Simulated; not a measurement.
Start of a relaxation of (Si)7/(MgS)7 zinc blende (110) superlattice on Si (MgS held in this type, which need not be the stable form):

```yaml
crystal:
  lattice:
    - [3.86904, 0.00000, 0.00000]
    - [0.00000, 5.46735, 0.00000]
    - [0.00000, 0.00000, 28.05126]
  atoms:
    - { symbol: Si, position: [0.00000, 0.00000, 0.00000] }
    - { symbol: Si, position: [0.50000, 0.25000, 0.00000] }
    - { symbol: Si, position: [0.50000, 0.50000, 0.06896] }
    - { symbol: Si, position: [0.00000, 0.75000, 0.06896] }
    - { symbol: Si, position: [0.00000, 0.00000, 0.13793] }
    - { symbol: Si, position: [0.50000, 0.25000, 0.13793] }
    - { symbol: Si, position: [0.50000, 0.50000, 0.20689] }
    - { symbol: Si, position: [0.00000, 0.75000, 0.20689] }
    - { symbol: Si, position: [0.00000, 0.00000, 0.27585] }
    - { symbol: Si, position: [0.50000, 0.25000, 0.27585] }
    - { symbol: Si, position: [0.50000, 0.50000, 0.34482] }
    - { symbol: Si, position: [0.00000, 0.75000, 0.34482] }
    - { symbol: Si, position: [0.00000, 0.00000, 0.41378] }
    - { symbol: Si, position: [0.50000, 0.25000, 0.41378] }
    - { symbol: Mg, position: [0.50000, 0.50000, 0.48521] }
    - { symbol: S, position: [0.00000, 0.75000, 0.48521] }
    - { symbol: Mg, position: [0.00000, 0.00000, 0.55910] }
    - { symbol: S, position: [0.50000, 0.25000, 0.55910] }
    - { symbol: Mg, position: [0.50000, 0.50000, 0.63300] }
    - { symbol: S, position: [0.00000, 0.75000, 0.63300] }
    - { symbol: Mg, position: [0.00000, 0.00000, 0.70689] }
    - { symbol: S, position: [0.50000, 0.25000, 0.70689] }
    - { symbol: Mg, position: [0.50000, 0.50000, 0.78078] }
    - { symbol: S, position: [0.00000, 0.75000, 0.78078] }
    - { symbol: Mg, position: [0.00000, 0.00000, 0.85468] }
    - { symbol: S, position: [0.50000, 0.25000, 0.85468] }
    - { symbol: Mg, position: [0.50000, 0.50000, 0.92857] }
    - { symbol: S, position: [0.00000, 0.75000, 0.92857] }
```

These are PBE (plane waves to 420 eV, PAW) values and carry that method's errors. Scalar-relativistic, without spin–orbit coupling. Its k-point mesh 6×5×1, Fermi–Dirac width 0.01 eV.

Held fixed: cell quantities a, b, angles; free forces relaxed under 0.02 eV/Å.

Task: What does it relax into, and how much energy is released?

Result: The energy falls by 0.854 eV, and the end has space group Pmm2, which the start had and the run cannot lower.

```yaml
crystal:
  lattice:
    - [3.86904, 0.00000, 0.00000]
    - [0.00000, 5.46735, 0.00000]
    - [0.00000, 0.00000, 28.25737]
  atoms:
    - { symbol: Si, position: [0.00000, 0.97483, 0.00425] }
    - { symbol: Si, position: [0.50000, 0.21724, 0.00132] }
    - { symbol: Si, position: [0.50000, 0.44974, 0.07104] }
    - { symbol: Si, position: [0.00000, 0.69766, 0.06915] }
    - { symbol: Si, position: [0.00000, 0.95225, 0.13792] }
    - { symbol: Si, position: [0.50000, 0.20172, 0.13898] }
    - { symbol: Si, position: [0.50000, 0.45165, 0.20689] }
    - { symbol: Si, position: [0.00000, 0.70142, 0.20689] }
    - { symbol: Si, position: [0.00000, 0.95225, 0.27587] }
    - { symbol: Si, position: [0.50000, 0.20172, 0.27480] }
    - { symbol: Si, position: [0.50000, 0.44974, 0.34274] }
    - { symbol: Si, position: [0.00000, 0.69766, 0.34463] }
    - { symbol: Si, position: [0.00000, 0.97483, 0.40953] }
    - { symbol: Si, position: [0.50000, 0.21724, 0.41247] }
    - { symbol: Mg, position: [0.50000, 0.51395, 0.48305] }
    - { symbol: S, position: [0.00000, 0.79351, 0.48261] }
    - { symbol: Mg, position: [0.00000, 0.04168, 0.55753] }
    - { symbol: S, position: [0.50000, 0.30655, 0.56007] }
    - { symbol: Mg, position: [0.50000, 0.54189, 0.63336] }
    - { symbol: S, position: [0.00000, 0.80902, 0.63216] }
    - { symbol: Mg, position: [0.00000, 0.03986, 0.70689] }
    - { symbol: S, position: [0.50000, 0.30702, 0.70689] }
    - { symbol: Mg, position: [0.50000, 0.54189, 0.78042] }
    - { symbol: S, position: [0.00000, 0.80902, 0.78162] }
    - { symbol: Mg, position: [0.00000, 0.04168, 0.85626] }
    - { symbol: S, position: [0.50000, 0.30655, 0.85372] }
    - { symbol: Mg, position: [0.50000, 0.51395, 0.93073] }
    - { symbol: S, position: [0.00000, 0.79351, 0.93117] }
```
